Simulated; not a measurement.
# What strain tensor (xx, yy, zz, yz, xz, xy) = (+1.14, +1.82, −0.36, +0.00, +1.17, +0.36) % does to WS2

Consider WS2 in the 2H-MoS2 type structure (space group P6_3/mmc, No. 194; a = 3.170 Å, c = 12.493 Å; layered, stacked along the Cartesian z axis). Axes: x lies along a and z along c of the hexagonal cell.

It is then changed as follows: the symmetric strain tensor [0.0114 0.0036 0.0117; 0.0036 0.0182 0.0000; 0.0117 0.0000 -0.0036], atoms relaxed at fixed cell.

Calculations: DFT with r2SCAN+rVV10, PAW potentials and a 500 eV plane-wave cutoff, scalar-relativistic without spin-orbit coupling, earlier PAW set. k-mesh 12×12×3 (Γ-centred); smearing 0.05 eV (Fermi–Dirac).

The volume per atom rises by 0.47 Å³ (18.12 Å³ → 18.59 Å³) and the space group becomes P-1 (No. 2) (base: P6_3/mmc (No. 194)). The energy goes up by 8.5 meV/atom and the pressure (mean of the normal stresses, compression positive) goes from zero to -2.93 GPa. The band gap drops by 0.18 eV (1.13 eV → 0.95 eV) and the gap character amounts to indirect, Γ → k = (1/3, 1/3, 0) in the run's primitive reciprocal basis. The smallest direct gap drops by 0.194 eV, from 1.90 eV to 1.70 eV and the hole mass (principal values) goes from 0.62, 0.62, 0.74 mₑ (at Γ) to 0.51, 0.57, 0.84 mₑ (at Γ). The valence-band top at Γ (three highest levels, from the VBM) goes from 0.00, -1.17, -1.71 eV to 0.00, -1.07, -1.67 eV and the largest internal atomic displacement comes out as 0.042 Å. The stress (xx, yy, zz, yz, xz, xy; compression positive) amounts to (-3.79, -4.95, -0.05, -0.01, -0.36, -0.61) GPa.

Cost of the whole job for the changed cell (relaxation, final SCF and bands): about 8 core-minutes (a rough figure).

With W present, leaving out spin-orbit coupling can change the band edges. Masses are band curvatures over ±0.01 Å⁻¹ around the edge. Stability against distortions was not tested. k-point labels follow each cell's own Brillouin zone.
